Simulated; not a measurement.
Levels about the gap of amorphous Si45N60 (105 atoms in a cell of 1208 Å³, 2.89 g/cm³; zone centre alone, so wide bands show as single levels with stretches between that a denser mesh fills), at the geometry that PBE relaxed, where it gives -5.2 GPa on a denser mesh. The participation number counts the atoms over which a state spreads; weights are charges in smoothed Voronoi cells. The levels come from a single point, so bond lengths are those of that geometry. Method of the levels: PBE, scalar-relativistic without spin-orbit coupling. Sampling: the zone centre alone; Fermi-Dirac width 0.02 eV; no spin polarisation. At PBE the levels at the filled edge of the gap are localised (band-tail or defect states), and the nearest spread-out levels lie 2.3 eV apart at the zone centre.

The cell was made by melting and quenching with the CHGNet potential and then relaxed with DFT. N atoms were pushed apart under 1.9 Å during the dynamics, to hinder bonds among them. The hot cell started wider than the set density and was brought back towards it in steps. It is the lowest in DFT energy of 2 quenches. It is a model cell: composition and starting density were chosen by hand, and all elements were melted together. No dispersion term was used. A short ab initio anneal came between quench and relaxation. Its density started from a set value of 2.89 and ended at 2.89 g/cm³. The simulated quench (nominally 300 K/ps over its main leg) is rapid and tends to freeze in more defects than a deposited or slowly cooled glass has. One small periodic cell is one sample of the glass; other quenches scatter about these values. The volume was held where the preparation left it, at a PBE pressure of -5.2 GPa (tension). Stress components on the final sampling reach 6.2 GPa.

```json
[
 {"E - E(highest filled), eV": "-0.94", "filling": "filled", "participation number": "16.7", "largest on": "N, 2 neighbours", "weight N": "0.89", "weight Si": "0.11"},
 {"E - E(highest filled), eV": "-0.81", "filling": "filled", "participation number": "13.5", "largest on": "N, 2 neighbours", "weight N": "0.89", "weight Si": "0.11"},
 {"E - E(highest filled), eV": "-0.75", "filling": "filled", "participation number": "18.6", "largest on": "N, 3 neighbours", "weight N": "0.89", "weight Si": "0.11"},
 {"E - E(highest filled), eV": "-0.67", "filling": "filled", "participation number": "8.1", "largest on": "N, 3 neighbours", "weight N": "0.89", "weight Si": "0.11"},
 {"E - E(highest filled), eV": "-0.55", "filling": "filled", "participation number": "22.4", "largest on": "N, 2 neighbours", "weight N": "0.89", "weight Si": "0.11"},
 {"E - E(highest filled), eV": "-0.49", "filling": "filled", "participation number": "15.0", "largest on": "N, 3 neighbours", "weight N": "0.90", "weight Si": "0.10"},
 {"E - E(highest filled), eV": "0.00", "filling": "filled", "participation number": "4.3", "largest on": "N, 2 neighbours", "weight N": "0.88", "weight Si": "0.12"},
 {"E - E(highest filled), eV": "1.76", "filling": "empty", "participation number": "35.4", "largest on": "Si, 4 neighbours", "weight N": "0.49", "weight Si": "0.51"},
 {"E - E(highest filled), eV": "2.16", "filling": "empty", "participation number": "16.3", "largest on": "Si, 4 neighbours", "weight N": "0.43", "weight Si": "0.57"},
 {"E - E(highest filled), eV": "2.41", "filling": "empty", "participation number": "17.1", "largest on": "Si, 3 neighbours", "weight N": "0.47", "weight Si": "0.53"},
 {"E - E(highest filled), eV": "2.75", "filling": "empty", "participation number": "20.7", "largest on": "Si, 4 neighbours", "weight N": "0.47", "weight Si": "0.53"},
 {"E - E(highest filled), eV": "2.90", "filling": "empty", "participation number": "43.4", "largest on": "Si, 5 neighbours", "weight N": "0.46", "weight Si": "0.54"},
 {"E - E(highest filled), eV": "3.06", "filling": "empty", "participation number": "40.1", "largest on": "Si, 4 neighbours", "weight N": "0.43", "weight Si": "0.57"},
 {"E - E(highest filled), eV": "3.11", "filling": "empty", "participation number": "34.5", "largest on": "Si, 4 neighbours", "weight N": "0.47", "weight Si": "0.53"}
]
```

Most localised among these is the filled level at +0.00 eV, on a N atom, which has 2 neighbours (Si 1.66 Å, Si 1.72 Å).
